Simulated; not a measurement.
DFT, HSE06, plane waves, the program's default PAW files: cubic fluorite ZrO2, atoms displaced (Zr4O8), 12 atoms. Basis and mesh were picked for this test and aren't claimed converged.

Input:
```yaml
crystal:
  lattice:
    - [5.09, 0.0, 0.0]
    - [0.0, 5.09, 0.0]
    - [0.0, 0.0, 5.09]
  atoms:
    - { symbol: Zr, position: [0.994469, 0.007338, 0.997757] }
    - { symbol: Zr, position: [0.992746, 0.494592, 0.497349] }
    - { symbol: Zr, position: [0.506379, 0.996139, 0.50063] }
    - { symbol: Zr, position: [0.496906, 0.495497, 0.011034] }
    - { symbol: O, position: [0.245539, 0.25761, 0.25642] }
    - { symbol: O, position: [0.757034, 0.74554, 0.745554] }
    - { symbol: O, position: [0.244694, 0.751179, 0.758635] }
    - { symbol: O, position: [0.743979, 0.258348, 0.248795] }
    - { symbol: O, position: [0.744651, 0.246777, 0.748038] }
    - { symbol: O, position: [0.244202, 0.746664, 0.255415] }
    - { symbol: O, position: [0.748893, 0.75349, 0.250164] }
    - { symbol: O, position: [0.251872, 0.248865, 0.752087] }
kpoints:
  mp_grid: { grid: [2, 2, 2] }
hamiltonian:
  xc: hse06
  pseudopotentials: { kind: paw }
scf:
  occupations: { method: fixed }
output:
  forces: true
```

The program reports k-points after symmetry: 8, bands at the start: 60, electrons: 96, plane waves at Γ: 2553, cutoff (eV): 420, FFT grid: 36×36×36, symmetry operations: 1.

Hardware: Arm Neoverse V2, 96 cores on 1 socket, no SMT, 1 L3 cache group.

Times are wall-clock medians of two to five runs, from launch to exit, with nothing else on the machine. Processes are pinned to neighbouring cores unless said otherwise. Build: release build for Arm (Neoverse V2), one process with threads. Other compilers and libraries give other times. Scratch files lie in a memory file system.

Started as
```bash
OMP_NUM_THREADS=32 DFT_TIMINGS=1 dft run --backend cpu --threads 32 --max-ram 200GiB --events-out run.ndjson --runs-dir run.runs --progress --plain run.yaml
```
(32 threads, --max-ram 200GiB) it takes 3.5 s and 17 SCF iterations (all cycles of the run, searches included).

Q: How long does it take after this change: --max-ram 3040MiB?

A: About 5.2 s (3 runs within 1 %): 1.5× as long. The plan models 3.1 GiB in the first run and 2.5 GiB in the second, and the runs differ in these notices: symmetrized_points_ram_capped. Change in the result: energy equal as printed, forces (largest component) equal as printed.
